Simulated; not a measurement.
A user runs the unnamed code on SrCd₂Sb₂ (P-3m1, 5 atoms in the cell) and asks whether the run is sound. The aim is a self-consistent single point with DFT, PBEsol, plane waves, default PAW files made with PBE.

Cell that was meant: a = 4.7090 Å, b = 4.7090 Å, c = 7.8220 Å, α = 90.00°, β = 90.00°, γ = 120.00°.

Part of the input:

Unnamed-code input:
```yaml
    - { symbol: Sb, position_ang: [-0.00000235, 2.71874403, 1.96175760] }
    - { symbol: Sb, position_ang: [2.35450235, 1.35936997, 5.86024240] }
basis:
  ecutwfc: 50
kpoints:
  mp_grid:
    grid: [8, 8, 5]
```

Log, with long lists cut:

```
   [... lines left out ...]
PAW frozen core: Sb, regenerated for the run's functional, and the local potential with it
Initial density: superposition of atomic densities (neutral atoms: chi_scale 0, normalization atom), corrected by the library's trained network
Initial wavefunctions: pseudopotential atomic-orbital guess
Eigensolver: davidson
Functional: x = pbesol(κ = 0.804, μ = 0.12345679012345678), c = pbesol(β = 0.046)
SCF iter   1: F=—  HF=-30932.657257 eV  |F-HF|=—  |Δ(HF+E_count)|=         —  Δρ=1.54e0  dr2=3.82e3  ethr=1.77e-3  ⟨swp⟩=1.0  Hψ=4846  notcnv=0
all-band conjugate gradients solve this SCF's bands
preconditioner: auto → LDOS
SCF iter   2: F=—  HF=-28659.840717 eV  |F-HF|=—  |Δ(HF+E_count)|=    2.27e3  S|Δr|=    0.00e0  Δρ=1.88e-1  dr2=9.51e1  ethr=1.77e-3  ⟨swp⟩=10.2  Hψ=12090  notcnv=0  defer=79
   [... lines left out ...]
SCF iter   8: F=—  HF=-28604.903169 eV  |F-HF|=—  |Δ(HF+E_count)|=   8.18e-2  S|Δr|=    0.00e0  Δρ=7.99e-5  dr2=2.64e-5  ethr=1.01e-7  ⟨swp⟩=2.2  Hψ=3547  notcnv=0  defer=72
SCF iter   9: F=—  HF=-28604.903162 eV  |F-HF|=—  |Δ(HF+E_count)|=   6.99e-6  S|Δr|=    0.00e0  Δρ=1.99e-5  dr2=2.01e-6  ethr=3.30e-8  ⟨swp⟩=2.0  Hψ=2152  notcnv=0  defer=72
SCF iter  10: F=-28604.903161 eV  HF=-28604.903161 eV  |F-HF|=6.84e-8  |Δ(HF+E_count)|=   3.78e-7  S|Δr|=    0.00e0  Δρ=3.95e-6  dr2=9.23e-8  ethr=1.25e-10  ⟨swp⟩=13.0  Hψ=10346  notcnv=0
SCF 1 converged in 10 iterations: F = -28604.903161 eV  dr2 = 9.23e-8
Stability not checked (fill_not_monotonic)
Free energy (F): -28604.903161 eV
Internal energy: -28604.904474 eV  (E = F + TS)
E sigma→0 (E₀):  -28604.903489 eV
Entropy (-TS):   0.001313 eV (0.263 meV/atom)
Fermi energy:    17.959384 eV
--- Forces (eV/Å), atoms counted from 1 ---
  atom   1  Sr    -0.00000000    -0.00000000     0.00000000
  atom   2  Cd    -0.00000000    -0.00000000   -19.16891142
  atom   3  Cd     0.00000000     0.00000000    19.16891142
   [... lines left out ...]
  atom   5  Sb    -0.00000000    -0.00000000   -19.45003867
--- Stress (GPa, compression-positive) ---
     -238.272792       0.000000      -0.000000
        0.000000    -238.272792      -0.000000
       -0.000000      -0.000000    -213.827134
  P = ⅓ Tr σ = -230.1242 GPa (-2301.242 kbar)
  The stress holds the Pulay correction. Without it, at fixed plane waves, as pw.x and ABINIT print it: P = -2649.1991 GPa
```

Task: Is anything amiss in this input, and did it matter?

Result: The run is not sound. The fault is this: a cutoff meant in Ry typed as a bare number, read as eV. A bare number is read in the key's own unit, and eV, Ry (13.6 eV) and Ha (27.2 eV) lie far apart, so the setting ends up far from the one that was meant. To fix it, convert the value to the unit that the key expects. The run converged in 10 iterations without an error; against the sound input the free energy goes up by 815 eV/atom, the pressure goes from -0.57 to -230.1 GPa and the largest force goes from 0.003 to 19.45 eV/Å. At a fixed set of plane waves, without the program's Pulay estimate, the pressure is -2649.20 GPa against -0.59 GPa.

An input that runs soundly differs in these lines (not the only fix; some lines may just follow from the change or write a value another way):
```diff
-  ecutwfc: 50
+  ecutwfc: 30.9 Ry
```

With that input, the run converged in 8 iterations: free energy E − TS (on the zero of these files) -32679.0384 eV; Fermi level (on the code's own zero) 9.68 eV; pressure -0.57 GPa; largest force (vector length) 0.003 eV/Å (DFT, PBEsol, plane waves, default PAW files made with PBE).

On the sound input: the starting cell comes from a database of published, mostly measured structures (it also holds non-ambient and calculated ones), without a prior relaxation at this level. Spin-orbit coupling is off. The unnamed code's pressure includes its estimate of the finite-basis (Pulay) stress. The run gives no clean gap (levels at the Fermi energy touch, overlap or are partly filled at this smearing), which alone does not show that the compound is a metal.
